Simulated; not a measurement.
## The 1x1 (0001) surface of WC-type WN (cut with top plane W)

Calculation: PBE (plane waves to 420 eV, PAW).

Set-up: 7 atoms, 8.6 Å thick at the start (thin: gaps and levels are the slab's own); mesh 12x12x1; 0.1 eV smearing; dipole correction on; started from an already relaxed slab, 3 atoms held, the rest free to move; symmetry of the start imposed; no spin, no spin-orbit, no U.

The work function of the top face comes out as 5.18 eV and the cost is about 16 core-seconds (a rough figure).
